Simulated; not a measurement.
Terminations of the (111) surface of fcc Ni, ferromagnetic, measured from the surface 'clean 1x1'. Atoms come from or go to: C: graphite, Cr: bcc Cr, antiferromagnetic, Fe: bcc Fe, ferromagnetic, Ga: alpha gallium, Ge: germanium, In: tetragonal indium, Ir: fcc Ir, Ni: fcc Ni, ferromagnetic, Os: hcp Os, Pt: fcc Pt, Sn: beta tin, Te: trigonal Te. ΔE is the energy of forming the row's surface from that one (negative: more stable at these reservoirs); the vacuum level's shift is aligned on the shared bottom. No zero-point or thermal terms. These are constructed structures in small cells; real faces may alloy, dewet or reconstruct in larger ones, and not all known structures of the face are among them. Slabs of about 10 Å with all that they carry, Fermi-Dirac smearing of 0.1 eV. Bottom of the slabs: a bare face, its two planes held. Relaxed from the named starts with such symmetry as they have, on meshes of like density; energies extrapolated to zero smearing; no spin-orbit coupling, no U. Spin-polarised runs, if any, are marked in brackets, and their order is one that fits the cell; the others ran without spin. Where a second, spin-polarised start was run, the lower counts. A dash marks a value that is undefined for that row (no clear gap, or no work function of a gapped slab) or was not read reliably on its mesh.

Method: PBE (plane waves to 420 eV, PAW).

```
surface                                                                                                   atoms added per 1x1  ΔE per 1x1 (eV)  shift of the vacuum level (eV)  work function (eV)
--------------------------------------------------------------------------------------------------------  -------------------  ---------------  ------------------------------  ------------------
a layer of Fe in place of the third plane [spin, 5.8 μB a cell]                                                  +1 Fe, -1 Ni            -0.02                            0.03                5.10
a pseudomorphic layer of Ir in the host's stacking [spin, 4.2 μB a cell]                                                +1 Ir                …                            0.40                5.46
a layer of In in place of the second plane [spin, 2.4 μB a cell]                                                 +1 In, -1 Ni                …                            0.26                5.32
a layer of Cr in place of the third plane [spin, 2.3 μB a cell]                                                  +1 Cr, -1 Ni             0.25                            0.08                5.14
p(2x2) layer of Sn, one a cell, on the site that continues the host's stacking [spin, 14.5 μB a cell]                +0.25 Sn                …                           -0.76                4.31
a layer of Os in place of the second plane [spin, 2.0 μB a cell]                                                 -1 Ni, +1 Os             0.94                            0.06                5.12
a layer of Ge in place of the second plane [spin, 2.3 μB a cell]                                                 +1 Ge, -1 Ni             0.79                            0.09                5.16
p(2x2) layer of Te, one a cell, on the site that continues the host's stacking [spin, 15.1 μB a cell]                +0.25 Te            -0.44                           -0.57                4.49
(√3x√3)R30° layer of C, one a cell, on the site that continues the host's stacking [spin, 9.6 μB a cell]             +0.333 C             0.37                            0.79                5.85
a layer of Ga in place of the third plane [spin, 2.5 μB a cell]                                                  +1 Ga, -1 Ni             0.16                            0.10                5.18
a pseudomorphic layer of Pt in the other hollow [spin, 4.1 μB a cell]                                                   +1 Pt             0.20                            0.38                5.44
a pseudomorphic layer of Os in the host's stacking [spin, 3.4 μB a cell]                                                +1 Os                …                            0.32                5.38
```

Q: Complete the blanks.

A: 
- a pseudomorphic layer of Ir in the host's stacking [spin, 4.2 μB a cell], ΔE per 1x1 (eV): 0.48
- a layer of In in place of the second plane [spin, 2.4 μB a cell], ΔE per 1x1 (eV): 2.69
- p(2x2) layer of Sn, one a cell, on the site that continues the host's stacking [spin, 14.5 μB a cell], ΔE per 1x1 (eV): -0.27
- a pseudomorphic layer of Os in the host's stacking [spin, 3.4 μB a cell], ΔE per 1x1 (eV): 0.92
